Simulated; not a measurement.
## Several settings converged on MgO (I4mm, 2 atoms in the cell)

```yaml
crystal:
  lattice:
    - [0.00000, 2.09869, 2.09869]
    - [2.09869, 0.00000, 2.09869]
    - [2.09869, 2.09869, 0.00000]
  atoms:
    - { symbol: Mg, position: [0.01191, 0.01191, 0.98809] }
    - { symbol: O, position: [0.50000, 0.50000, 0.50000] }
```

Base method: PBE (plane waves, PAW).

Base settings: basis.ecutwfc = 420 eV; kpoints.mp_grid.grid = 10 10 10; hamiltonian.xc = pbe; hamiltonian.pseudopotentials = {kind: paw} (the program's default PAW files); scf.occupations.method = fermi_dirac; scf.occupations.width = 0.02 eV.

The count of work is k-points × plane waves × bands × iterations; it is no time. 

**The cutoff for other potential files**

Level: DFT, PBE, plane waves, harder PAW files (source: dft).

In this ladder: hamiltonian.pseudopotentials = {kind: paw, source: dft}.

The second cell is the first with its lattice scaled by 0.98.

The mesh stays at the base's, so the ladder's end is converged at best in this setting alone.

The first pressure column holds the program's estimate of the finite-basis (Pulay) stress, which hides part of the cutoff error; the other is without it.

Only quantities that move along the ladder and can be compared are tabulated.

| basis.ecutwfc | free energy less the last step's (meV/atom) | energy of the compressed cell less the first (meV/atom) | pressure (GPa) | pressure without the Pulay estimate (GPa) | largest difference of a force vector from the last step's (eV/Å) | count of work / last |
|---|---|---|---|---|---|---|
| 420 eV | 1063.19 | 35.23 | 7.10 | -69.36 | 0.038 | 0.10 |
| 510 eV | 270.18 | 42.93 | 6.82 | -17.44 | 0.001 | 0.16 |
| 650 eV | 28.83 | 42.47 | 6.87 | 2.98 | 0.001 | 0.21 |
| 790 eV | 1.81 | 42.47 | 6.81 | 6.47 | 0.000 | 0.28 |
| 930 eV | 0.42 | 42.46 | 6.80 | 6.80 | 0.000 | 0.37 |
| 1115 eV | 0.24 | 42.45 | 6.80 | 6.79 | 0.000 | 0.43 |
| 1395 eV | 0.14 | 42.44 | 6.80 | 6.79 | 0.000 | 0.63 |
| 1860 eV | 0.00 | 42.43 | 6.79 | 6.79 | 0.000 | 1.0 |

Coarsest basis.ecutwfc that holds the pressure within 0.2 GPa of the last step, with all finer ones: 510 eV, at 0.16 of the last step's count of work; the step before is off by 0.31 GPa.

Coarsest basis.ecutwfc that holds the energy of the compressed cell less the first within 1 meV/atom of the last step, with all finer ones: 510 eV, at 0.16 of the last step's count of work; the step before is off by 7.2 meV/atom.

Coarsest basis.ecutwfc that holds the forces within 0.005 eV/Å of the last step, with all finer ones: 510 eV, at 0.16 of the last step's count of work; the step before is off by 0.038 eV/Å.

The energy difference between the two cells stays within 1 meV/atom of the last step's from 510 eV on, the total only from 930 eV on: much of the error is common to both cells and cancels.

At the lowest cutoff the pressure without the Pulay estimate lies 76.2 GPa under the last step's, the usual sign of Pulay stress in an incomplete plane-wave basis.

**The density cutoff**

The second cell is the first with its lattice scaled by 0.98.

The mesh stays at the base's, so the ladder's end is converged at best in this setting alone.

Only quantities that move along the ladder and can be compared are tabulated.

| basis.ecutrho_ratio | free energy less the last step's (meV/atom) | energy of the compressed cell less the first (meV/atom) | pressure (GPa) |
|---|---|---|---|
| 2 | -4.17 | 43.67 | 7.52 |
| 3 | 0.08 | 42.17 | 6.72 |
| 4 | 0.01 | 42.18 | 6.73 |
| 5 | 0.01 | 42.18 | 6.73 |
| 6 | 0.00 | 42.18 | 6.73 |
| 8 | 0.00 | 42.18 | 6.73 |
| 10 | 0.00 | 42.18 | 6.73 |
| 12 | 0.00 | 42.18 | 6.73 |
| 16 | 0.00 | 42.18 | 6.73 |

Coarsest basis.ecutrho_ratio that holds the energy of the compressed cell less the first within 0.2 meV/atom of the last step, with all finer ones: 3; the step before is off by 1.5 meV/atom.

Coarsest basis.ecutrho_ratio that holds the free energy within 0.5 meV/atom of the last step, with all finer ones: 3; the step before is off by 4.2 meV/atom.

Coarsest basis.ecutrho_ratio that holds the pressure within 0.2 GPa of the last step, with all finer ones: 3; the step before is off by 0.79 GPa.

On the base run: the starting cell has typed, rounded lattice constants, without a prior relaxation at this level. Its lattice was rescaled by up to half a per cent. One atom was moved a little off its site on purpose. In the base run, with a pressure of about 7 GPa the cell is away from its equilibrium volume at this level.

Keys are those of the program.
